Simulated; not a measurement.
Co on monolayer 1H WS2, one in a 3x3 cell, energies for each (79.2 Å²). Energies are against an atom of hcp Co, ferromagnetic, without zero-point or thermal terms; each row is named by its start.

Host crystal: monolayer 1H WS2, with a band gap (PBE, scalar-relativistic without spin-orbit coupling).

All values below come from PBE (plane waves to 420 eV, PAW).

Slab: 28 atoms; k 2x2x1, smearing 0.01 eV, dipole-corrected; 1 atoms held, the rest relaxed; each run with such symmetry as its start has; spin-polarised, no spin-orbit, no U, no dispersion correction.

A negative adsorption energy means that the adsorbate is more stable on the surface than in its reference. Starts that drift may end in the same place. Heights count from the host atoms within 0.3 Å of the top one. Moments of ungapped slabs depend on the mesh.

| starting site | E_ads (eV) | height (Å) | nearest host atom (Å) | bonded to | change of the vacuum step (eV) | lateral drift (Å) | moment (μB) |
|---|---|---|---|---|---|---|---|
| top S | 4.22 | 2.19 | S 2.20 | S | -0.16 | 0.0 | 3.0 |
| over W at depth 1.6 Å | 2.64 | 0.96 | S 2.10 | 3 S + W | -0.48 | 0.0 | 1.0 |
| hollow S-S-S | 3.88 | 1.53 | S 2.34 | 3 S | -0.51 | 0.0 | 2.5 |
| bridge S-S (span 3.2 Å) | 2.64 | 0.96 | S 2.10 | 3 S + W | -0.48 | 0.9 | 1.0 |
